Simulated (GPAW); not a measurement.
**Short convergence ladders for CsBr (Pm-3m, 2 atoms in the cell)**

```yaml
crystal:
  lattice:
    - [4.26855, 0.00000, 0.00000]
    - [0.00000, 4.26855, 0.00000]
    - [0.00000, 0.00000, 4.26855]
  atoms:
    - { symbol: Cs, position: [0.00000, 0.00000, 0.00000] }
    - { symbol: Br, position: [0.50000, 0.50000, 0.50000] }
```

Base method: PBE, GPAW PAW datasets PBE (gpaw-data 1.0.1) (plane waves; GPAW).

Base settings: mode = pw; ecut = 600 eV; xc = PBE; kpts = 5 5 5; mesh shift (steps) = 0 0 0; occupations.name = fermi-dirac; occupations.width = 0.02 eV; nbands = -8; convergence.density = 1e-05 e/electron; convergence.energy = 1e-05 eV/electron.

The count of work is k-points × plane waves × bands × iterations; it is no time. Core times come from one kind of shared machine, to one figure; runs under 30 s give none.

**The force threshold of a relaxation**

On CsBr (P4mm, 2 atoms in the cell): one atom moved by 0.15 angstrom.

In this ladder: optimizer = LBFGS.

The mesh stays at the base's, so the ladder's end is converged at best in this setting alone.

Only quantities that move along the ladder and can be compared are tabulated.

```csv
fmax,free energy less the last step's (meV/atom),largest force left (eV/Å),relaxation steps
0.2 eV/Å,5.42,0.1450,0
0.05 eV/Å,0.01,0.0057,2
0.02 eV/Å,0.01,0.0057,2
0.005 eV/Å,0.00,0.0016,3
0.001 eV/Å,0.00,0.0007,4
```

Coarsest fmax that holds the free energy within 1 meV/atom of the last step, with all finer ones: 0.05 eV/Å; the step before is off by 5.4 meV/atom.

Coarsest fmax that holds the largest force left within 0.02 eV/Å of the last step, with all finer ones: 0.05 eV/Å; the step before is off by 0.14 eV/Å.

**The size of the supercell around a displaced atom**

On CsBr (Pm-3m, 4 atoms in the cell), and larger cells.

Steps: 2 x 1 x 1 supercell, one Cs atom moved by 0.02 angstrom along z; 2 x 2 x 1 supercell, one Cs atom moved by 0.02 angstrom along z; and so on, with the mesh thinned in proportion.

Only quantities that move along the ladder and can be compared are tabulated.

| atoms | largest change of a force by the displacement (eV/Å) | count of work / last | core time / last (rough) |
|---|---|---|---|
| 4 | 0.0176 | 0.056 | 0.04 |
| 8 | 0.0164 | 0.28 | 0.2 |
| 16 | 0.0299 | 1.0 | 1 |

Smallest size that holds the largest change of a force by the displacement within 0.005 eV/Å: not settled: the last two steps still differ by 0.013 eV/Å, over half the tolerance, so the ladder does not show it.

On the base run: the starting cell has typed, rounded lattice constants, without a prior relaxation at this level. Its lattice was rescaled by up to half a per cent.
